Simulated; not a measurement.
Brucite Mg(OH)2 (model structure), treated with r²SCAN+rVV10 (PAW).

Rigid layers of the crystal as relaxed at this level are moved apart or together:

```tsv
run	k mesh	layer repeat (Å)	energy against free layers (meV/Å²)	gap on the mesh (eV)
1	12×12×8	4.47	-33.87	5.476
2	12×12×8	4.62	-35.21	5.239
3	12×12×8	4.77	-34.03	4.997
4	12×12×8	4.97	-30.44	4.684
5	12×12×6	5.27	-23.78	4.266
6	12×12×6	5.77	-14.28	3.758
7	12×12×6	6.77	-4.88	3.355
8	12×12×4	8.77	-0.92	3.544
```

The lowest energy of these points lies at a layer repeat of 4.62 Å.

A model structure was made by putting elements into a prototype or built by hand; it is no filed structure, need not be a known phase, and can be a saddle point held by its symmetry.
